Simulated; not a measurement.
The reference is an 8-atom supercell of MnSi (space group P2_13, No. 198; a = 4.518 Å; ferromagnetic) at its relaxed geometry.

The values are results of an electronic-structure code, PBE, PAW, cutoff 420 eV, no spin-orbit coupling, earlier PAW set, not measurements.

Before the change:

| Item | Result |
|---|---|
| Pressure | 0.0 GPa |

Perturbation: one Si atom is removed, atoms relaxed at fixed cell, starting from a slightly rattled geometry.

**Question.** Predict the new pressure and the rough size of the largest displacement of a host atom from its site in the perfect cell.

**Answer.** The pressure goes from zero to -3.4 GPa; the largest displacement of a host atom from its site in the perfect cell is about 0.1 Å.

Other magnetic orders, which the real material may have, were not ruled out. In so small a cell the defect repeats every few ångströms: this is an ordered compound, not a dilute defect. The defect cell is spin-polarised and ends with 7.5 μB, a fractional moment that hangs on the mesh and smearing.
